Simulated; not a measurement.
We look at the formation energy of a hypothetical form of SiC (P6₃/mmc) from the elements. It has flat honeycomb layers stacked as in hexagonal BN, kept flat by symmetry, and isn't the tetrahedral SiC of the known polytypes. Reaction: C (graphite) + Si (diamond) → SiC (P6₃/mmc). Negative: the products are lower in energy. The value is per atom of the solid.

SiC (P6₃/mmc), 4 atoms in the cell, k-point mesh 12×12×4 on the run's own vectors.
```xyz
4
Lattice="3.1230 0.0000 0.0000 -1.5615 2.7046 0.0000 0.0000 0.0000 5.2171" Properties=species:S:1:pos:R:3 pbc="T T T"
Si     0.0000     1.8031     1.3043
Si     1.5615     0.9015     3.9128
C      0.0000     1.8031     3.9128
C      1.5615     0.9015     1.3043
```

C (graphite, P6₃/mmc), 4 atoms in the cell, k-point mesh 18×18×6 on the run's own vectors. Conventional cell: a = 2.4650 Å, b = 2.4650 Å, c = 6.7411 Å, α = 90.00°, β = 90.00°, γ = 120.00°.

Si (diamond, Fd-3m), 2 atoms in the cell, k-point mesh 10×10×10 on the run's own vectors. Conventional cell: a = 5.421 Å, b = 5.421 Å, c = 5.421 Å, α = 90.00°, β = 90.00°, γ = 90.00°.

Computed with an electronic-structure code (plane waves, PAW), its PAW set soft_1, cutoff 420 eV, 500 eV for r2SCAN. The structures are at rest with PBE+D3(BJ); other levels are single points on them. HSE06 runs on coarser k-point meshes, mended by the PBE difference between the two meshes. Some cells are metallic or hold partly filled levels, where a hybrid on a coarse mesh is less sure. Neutral cells; Fermi-Dirac smearing of at most 0.05 eV in the solids, energies taken to zero width. The lattices are those relaxed with PBE+D3(BJ), so at other levels the solids can be strained, which adds to the spread. A dispersion term (D3(BJ), or D4 for r2SCAN) was computed beside these levels and is taken off wherever the name lacks it. Nuclei at rest; no vibrational terms.

Q: Predict the value from PBE+D3(BJ).

A: 0.18 eV/atom, for C (graphite) + Si (diamond) → SiC (P6₃/mmc).

Q: How does the value move with the functional?

A: 
| Functional | value (eV/atom) | less PBE+D3(BJ) |
|---|---|---|
| PBE | 0.24 | 0.06 |
| r2SCAN | 0.19 | 0.01 |
| HSE06 | 0.21 | 0.03 |

The levels shown span 0.06 eV/atom, from PBE+D3(BJ) (0.18) to PBE (0.24).

The program is a first-principles code.
